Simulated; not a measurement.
Starting structure for a constructed model of the (000-1) surface of wurtzite GaN, N-terminated, 2x2 Si adatom at H3 (bottom of the slab: 3 H on 4 bottom sites).

```yaml
crystal:
  lattice:
    - [6.43695, 0.00000, 0.00000]
    - [-3.21848, 5.57456, 0.00000]
    - [0.00000, 0.00000, 30.00000]
  atoms:
    - { symbol: Ga, position: [0.33333, 0.16667, 0.32605] }
    - { symbol: Ga, position: [0.83333, 0.16667, 0.32605] }
    - { symbol: Ga, position: [0.33333, 0.66667, 0.32605] }
    - { symbol: Ga, position: [0.83333, 0.66667, 0.32605] }
    - { symbol: N, position: [0.16667, 0.33333, 0.34759] }
    - { symbol: N, position: [0.66667, 0.33333, 0.34759] }
    - { symbol: N, position: [0.16667, 0.83333, 0.34759] }
    - { symbol: N, position: [0.66667, 0.83333, 0.34759] }
    - { symbol: Ga, position: [0.16667, 0.33333, 0.41344] }
    - { symbol: Ga, position: [0.66667, 0.33333, 0.41344] }
    - { symbol: Ga, position: [0.16667, 0.83333, 0.41344] }
    - { symbol: Ga, position: [0.66667, 0.83333, 0.41344] }
    - { symbol: N, position: [0.33333, 0.16667, 0.43498] }
    - { symbol: N, position: [0.83333, 0.16667, 0.43498] }
    - { symbol: N, position: [0.33333, 0.66667, 0.43498] }
    - { symbol: N, position: [0.83333, 0.66667, 0.43498] }
    - { symbol: Ga, position: [0.33333, 0.16667, 0.50082] }
    - { symbol: Ga, position: [0.83333, 0.16667, 0.50082] }
    - { symbol: Ga, position: [0.33333, 0.66667, 0.50082] }
    - { symbol: Ga, position: [0.83333, 0.66667, 0.50082] }
    - { symbol: N, position: [0.16667, 0.33333, 0.52236] }
    - { symbol: N, position: [0.66667, 0.33333, 0.52236] }
    - { symbol: N, position: [0.16667, 0.83333, 0.52236] }
    - { symbol: N, position: [0.66667, 0.83333, 0.52236] }
    - { symbol: Ga, position: [0.16667, 0.33333, 0.58821] }
    - { symbol: Ga, position: [0.66667, 0.33333, 0.58821] }
    - { symbol: Ga, position: [0.16667, 0.83333, 0.58821] }
    - { symbol: Ga, position: [0.66667, 0.83333, 0.58821] }
    - { symbol: N, position: [0.33333, 0.16667, 0.60975] }
    - { symbol: N, position: [0.83333, 0.16667, 0.60975] }
    - { symbol: N, position: [0.33333, 0.66667, 0.60975] }
    - { symbol: N, position: [0.83333, 0.66667, 0.60975] }
    - { symbol: Ga, position: [0.33333, 0.16667, 0.67559] }
    - { symbol: Ga, position: [0.83333, 0.16667, 0.67559] }
    - { symbol: Ga, position: [0.33333, 0.66667, 0.67559] }
    - { symbol: Ga, position: [0.83333, 0.66667, 0.67559] }
    - { symbol: N, position: [0.16667, 0.33333, 0.69713] }
    - { symbol: N, position: [0.66667, 0.33333, 0.69713] }
    - { symbol: N, position: [0.16667, 0.83333, 0.69713] }
    - { symbol: N, position: [0.66667, 0.83333, 0.69713] }
    - { symbol: H, position: [0.33333, 0.16667, 0.27305] }
    - { symbol: H, position: [0.83333, 0.16667, 0.27305] }
    - { symbol: H, position: [0.33333, 0.66667, 0.27305] }
    - { symbol: Si, position: [0.00000, 0.50000, 0.72695] }
```

Computed with PBE (plane waves to 420 eV, PAW).

Set-up: 44 atoms, 13.6 Å thick at the start with caps and adatoms (thin: gaps and levels are the slab's own); mesh 4x4x1; 0.025 eV smearing; dipole correction on; 8 atoms held, the rest relaxed; symmetry of the start imposed; spin-polarised, no spin-orbit, no U. Held atoms (counted from 1): 9, 10, 11, 12, 13, 14, 15, 16.

Question: Which atoms move most when this structure relaxes, how far, and what energy is gained?

Answer: the energy falls by 2.94 eV. In PBE it is, or lies within 0.01 eV a 1x1 cell of, the lowest of the 2 structures of its composition computed so far; subsurface sites and larger cells were not tried. Moves over a fifth of the largest (Å, atoms counted from 1):

| atom | Δx | Δy | Δz |
|---|---|---|---|
| Ga33 | 0.00 | 0.00 | 0.36 |
| Ga4 | 0.00 | 0.00 | 0.34 |
| N37 | -0.18 | 0.11 | 0.08 |
| N38 | 0.18 | 0.11 | 0.08 |
| N39 | 0.00 | -0.21 | 0.08 |
| N29 | 0.00 | 0.00 | 0.21 |
| Ga34 | 0.00 | -0.13 | -0.10 |
| Ga35 | 0.11 | 0.06 | -0.10 |
| Ga36 | -0.11 | 0.06 | -0.10 |
| Ga1 | -0.03 | 0.02 | -0.11 |
| Ga2 | 0.03 | 0.02 | -0.11 |
| Ga3 | 0.00 | -0.03 | -0.11 |
| H41 | 0.00 | 0.00 | -0.08 |
| H42 | 0.00 | 0.00 | -0.08 |
| H43 | 0.00 | 0.00 | -0.08 |

Path of the relaxation:

| step | E − E_final (eV) |
|---|---|
| 1 | 2.939 |
| 2 | 0.928 |
| 3 | 0.068 |
| 4 | 0.021 |
| 5 | 0.001 |
| 6 | 0.000 |
| 7 | 0.000 |
